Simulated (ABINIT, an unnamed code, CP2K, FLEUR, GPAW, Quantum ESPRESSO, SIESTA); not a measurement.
## One structure in several programs: YSF (P4/nmm, 6 atoms in the cell)

Self-consistent single point.

```yaml
crystal:
  lattice:
    - [3.76469, 0.00000, 0.00000]
    - [0.00000, 3.76469, 0.00000]
    - [0.00000, 0.00000, 6.81165]
  atoms:
    - { symbol: Y, position: [0.00000, 0.50000, 0.22723] }
    - { symbol: Y, position: [0.50000, 0.00000, 0.77277] }
    - { symbol: S, position: [0.00000, 0.50000, 0.64557] }
    - { symbol: S, position: [0.50000, 0.00000, 0.35443] }
    - { symbol: F, position: [0.00000, 0.00000, 0.00000] }
    - { symbol: F, position: [0.50000, 0.50000, 0.00000] }
```

All programs got the same cell, k-point mesh and kind of occupations (some realise fixed ones as a very narrow smearing) (in the unnamed code's words: kpoints.mp_grid.grid = 6 6 4; scf.occupations.method = fixed); potentials, basis and cutoffs are each program's usual ones.

| code | model | pressure (GPa) | largest force (eV/Å) | gap on the mesh (eV) | k-points | cutoff |
|---|---|---|---|---|---|---|
| GPAW | PBEsol, GPAW PAW datasets PBEsol (made by gpaw-setup) | – | 0.122 | 1.205 | 30 | 950 eV |
| SIESTA | GGA PBEsol, numerical atomic orbitals TZP, PseudoDojo PBEsol standard norm-conserving potentials (rewritten from UPF to PSML) | -3.76 | 0.205 | 1.166 | 89 | grid 300 Ry |
| unnamed code | PBEsol, default PAW files made with PBE | -2.53 | 0.128 | 1.199 | 30 | default |
| FLEUR | PBEsol, all-electron FLAPW (FLEUR), scalar-relativistic valence | – | 0.119 | 1.209 | 30 | Kmax 3.9 1/bohr |
| CP2K | PBEsol, GPW, DZVP-MOLOPT-SR-GTH basis, GTH-PBE potentials (GTH_POTENTIALS) | -1.83 | 0.139 | 1.187 | 76 | grid 550 Ry |
| ABINIT | PBEsol, norm-conserving pseudopotentials (PseudoDojo nc-sr-04 PBEsol standard) | -2.35 | 0.125 | 1.204 | 30 | 42 Ha |
| Quantum ESPRESSO | PBEsol, SSSP 1.1.2 efficiency (PBE) pseudopotentials | -2.37 | 0.129 | 1.191 | 30 | 40 Ry |

Size of the force on each atom (eV/Å): Sizes of forces hide their directions.

```
code                 Y1     Y2     S3     S4     F5     F6
----------------  -----  -----  -----  -----  -----  -----
GPAW              0.054  0.054  0.122  0.122  0.000  0.000
SIESTA            0.125  0.125  0.205  0.205  0.000  0.000
unnamed           0.018  0.018  0.128  0.128  0.000  0.000
FLEUR             0.085  0.085  0.119  0.119  0.000  0.000
CP2K              0.048  0.048  0.139  0.139  0.000  0.000
ABINIT            0.033  0.033  0.125  0.125  0.000  0.000
Quantum ESPRESSO  0.010  0.010  0.129  0.129  0.000  0.000
```

A dash marks a value that a program does not give, or that is left out as unsure.

Gaps are read on the mesh.

The spread over the programs that give each value: pressure within 1.93 GPa; largest force within 0.086 eV/Å; gap on the mesh within 0.043 eV.

The starting cell comes from a database of computed structures (which also holds hypothetical and non-ambient phases and stackings), without a prior relaxation at this level. Its lattice was rescaled by a random factor within 2.5 % of one.

Q: Why do the programs differ, and what cannot be compared?

A: Differences of this kind can come from the potentials, where these differ, and from what each basis and cutoff leave unconverged. The zero of total energies and Fermi levels follows the potentials and each program's conventions, so they are not compared here. SIESTA and CP2K use small atom-centred bases, whose incompleteness enters pressures, forces and empty levels differently from a plane-wave cutoff. FLEUR treats all electrons, but the usual bases taken here (sphere radii, linearisation, local orbitals, empty states) were not tested for convergence, so the values are no reference for the others. The unnamed code's pressure is given at a fixed set of plane waves, as the other plane-wave codes print theirs; with its correction for the finite basis it is -2.26 GPa (the shift of 0.27 GPa shows how far the cutoff is from converged). The pressure of GPAW is left out: its cutoff lies under the one at which its stress was checked. The programs reduce the same mesh by symmetry to different extents, which changes the work and not the result. In the pressure, SIESTA (by 1.39) lies more than 1 GPa from the median of the plane-wave programs. In the force vectors, SIESTA (by 0.099) lies more than 0.08 eV/Å from the median of the plane-wave programs.

The unnamed code is a program for electronic structure.

Keys are those of the unnamed code.
